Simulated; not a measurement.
A bare Ag wire along [111], 13 atoms a period, stretched and compressed along its axis from its relaxed period of 6.787 Å, atoms relaxed at each length.

The numbers are results of PBE (plane waves to 420 eV, PAW), not measurements. Mesh 1×1×10. No spin polarisation. It repeats along c; a and b span vacuum. An idealised model, cut from the bulk lattice. Symmetry and one short period hold its shape; lower forms weren't sought. Values not marked SOC lack spin–orbit coupling. Buckling under compression is shut out by symmetry and the short period. Energies are free energies at a Fermi–Dirac width of 0.05 eV, from the unstrained cell.

```
strain (%)  energy (meV a period)  axial force (nN)
----------  ---------------------  ----------------
-3.0                          +55             -0.80
-1.5                   (withheld)        (withheld)
0.0                             0             -0.02
+1.5                   (withheld)        (withheld)
+3.0                          +53             +0.83
+6.0                         +200             +1.47
```

Problem. What belongs in the gaps?

Solution. 
- +1.5, energy (meV a period): +13
- +1.5, axial force (nN): +0.42
- -1.5, energy (meV a period): +15
- -1.5, axial force (nN): -0.44
